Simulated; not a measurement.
Structure of amorphous Ge28Se28B3 (periodic cell):

```
B3Ge28Se28
1.0
   11.42005    -0.70755    -0.19679
   -0.70755    10.38983     0.27372
   -0.19679     0.27372    12.34055
Ge Se B
28 28 3
Direct
  0.68585   0.97143   0.79814
  0.01017   0.99404   0.30165
  0.81571   0.21986   0.34030
  0.34515   0.52743   0.89311
  0.48247   0.69778   0.63453
  0.27563   0.80125   0.93964
  0.02448   0.21266   0.18569
  0.14734   0.36829   0.95659
  0.69180   0.96095   0.51366
  0.94550   0.57310   0.22397
  0.28179   0.78068   0.23738
  0.70729   0.50527   0.42988
  0.02730   0.59713   0.90899
  0.50861   0.06065   0.70110
  0.90086   0.31954   0.00475
  0.86786   0.84187   0.94908
  0.71030   0.47457   0.79009
  0.51072   0.38992   0.47812
  0.73629   0.97645   0.14984
  0.56040   0.82615   0.06417
  0.02234   0.45096   0.73077
  0.49403   0.73890   0.31242
  0.18445   0.47974   0.55747
  0.93942   0.83419   0.49079
  0.89782   0.47433   0.53285
  0.56572   0.30658   0.66641
  0.07241   0.16429   0.51090
  0.29961   0.40968   0.24518
  0.31334   0.02766   0.77530
  0.15813   0.63290   0.08110
  0.23462   0.99452   0.31456
  0.39448   0.57839   0.45769
  0.27811   0.63340   0.71187
  0.63886   0.04141   0.30864
  0.10190   0.34902   0.35436
  0.46240   0.92553   0.53923
  0.38421   0.93958   0.09390
  0.69457   0.72991   0.38664
  0.23124   0.23341   0.10584
  0.90189   0.82077   0.18000
  0.83311   0.54641   0.99728
  0.13717   0.89175   0.58470
  0.51122   0.61200   0.15000
  0.55506   0.76891   0.87596
  0.64500   0.11845   0.94330
  0.27682   0.25829   0.58299
  0.43449   0.26005   0.33121
  0.95211   0.07057   0.98591
  0.04922   0.82971   0.84942
  0.11239   0.22334   0.79953
  0.73705   0.42116   0.25296
  0.84943   0.30052   0.79691
  0.41656   0.32579   0.82660
  0.84897   0.62783   0.67434
  0.03024   0.64861   0.41816
  0.74313   0.21634   0.53450
  0.13912   0.99036   0.44669
  0.79827   0.12649   0.02853
  0.27756   0.21855   0.74851
```

Calculation: PBE-D3(BJ), scalar-relativistic without spin-orbit coupling, PAW (unnamed code default set, large-core Se) (plane waves to 420 eV). Neutral PBE cell, which sets geometry, pressure and energy: sampling: a 2×2×2 Γ-centred mesh; Fermi-Dirac width 0.05 eV; collinear spin, started from a total moment of 1 μB.

A CHGNet melt-quench gave the starting glass, which DFT then relaxed. The hot cell started wider than the set density and was brought back towards it in steps. It is the lowest in DFT energy of 3 quenches. It is a model cell: composition and starting density were chosen by hand, and all elements were melted together. The geometry includes D3(BJ) dispersion. Cooling ran many orders faster than in experiment, which tends to leave more defects and strain. Values belong to this one cell and scatter from quench to quench. Volume and shape were free in the relaxation.

Task: Give the pressure and the spacing of the highest filled and lowest empty levels.

Result: 
```json
{
  "Pressure on a 2×2×2 Γ-centred mesh": "0.13 GPa",
  "Largest force and stress component on that mesh (the relaxation ran on one k-point at (1/4, 1/4, 1/4))": "0.16 eV/Å and 0.2 GPa",
  "Gap on a 2×2×2 Γ-centred mesh (PBE)": "within the smearing (under twice its width)",
  "net_moment": "0.00 μB"
}
```

The cell holds an odd number of electrons and the run lost its starting moment, so one band at the Fermi energy is half filled in both spins. The closed spacing follows from this; a state that keeps a moment could open it. A closed spacing in one fast-quenched cell at PBE doesn't show the material to be a metal.

Cut-offs for bonds: Ge-Ge 2.85 Å, Ge-Se 2.86 Å, Ge-B 2.45 Å, Se-Se 2.76 Å, Se-B 2.45 Å, B-B 2.02 Å.
